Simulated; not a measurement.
**What one layer a cell, next layer shifted by a/√3 one way, start R-3m does to SnSe2**

The reference is SnSe2 in the CdI2 type structure (space group P-3m1, No. 164; a = 3.8403 Å, c = 6.0057 Å; layered, stacked along the Cartesian z axis).

One thing is altered: the layers are restacked (one layer a cell, next layer shifted by a/√3 one way, start R-3m; a/√3 is a third of the long diagonal of a hexagonal layer's cell, and shifts in brackets are in units of the in-plane vectors) and relaxed.

Method: PBE-D3(BJ) (plane waves to 420 eV, PAW, no spin-orbit coupling). k-mesh 14×14×14 (Γ-centred); smearing 0.05 eV (Fermi–Dirac), for the changed cell.

| quantity | base | changed | shift |
|---|---|---|---|
| volume per atom | 25.57 Å³ | 26.21 Å³ | +0.64 Å³ |
| density | 5.99 g/cm³ | 5.84 g/cm³ | -0.15 g/cm³ |
| shortest interatomic distance | 2.730 Å | 2.727 Å | -0.0039 Å |
| energy relative to the base (σ→0) (to 0.01 eV only: unlike meshes or grids) | 0.00 eV/atom | +0.01 eV/atom | +0.01 eV/atom |
| band gap (uncertain: the Fermi level lies in a band; the changed cell) | 0.36 eV | 0.06 eV | -0.30 eV |
| gap between layers | – | 2.99 Å | – |
| layer repeat distance | – | 6.18 Å | – |

Cost of the whole job for the changed cell (relaxation, final SCF and bands): roughly 3 core-minutes.

Stability against distortions was not tested. The zero or small gap of SnSe2 can change with the level of theory.

The program is an electronic-structure code.
